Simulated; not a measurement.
## CdSiP2, response to strain

Start from CdSiP$_{2}$ in the chalcopyrite structure (space group I-42d, No. 122; a = 5.724 Å, c = 10.582 Å). Axes: x, y, z lie along a, b, c of the conventional cell.

Strains are applied to the cell and any free atomic positions relax; under biaxial strain the out-of-plane vector relaxes too.

The values are results of Kohn–Sham DFT with the PBE functional, run with PAW and 420 eV plane waves, no SOC, not measurements.

Candidates:
(a) biaxial strain +1.20 %, plane normal [001], relaxed out of plane
(b) isotropic strain −0.55 %
(c) uniaxial strain ε_yy = −3.20 %

For the base:

```
Property    Value
--------  -------
Band gap  1.42 eV
```

Order them by band gap, lowest first.

(a) biaxial strain +1.20 %, plane normal [001], relaxed out of plane (1.32 eV), (b) isotropic strain −0.55 % (1.39 eV), (c) uniaxial strain ε_yy = −3.20 % (1.44 eV)

No phonon test of stability was made.
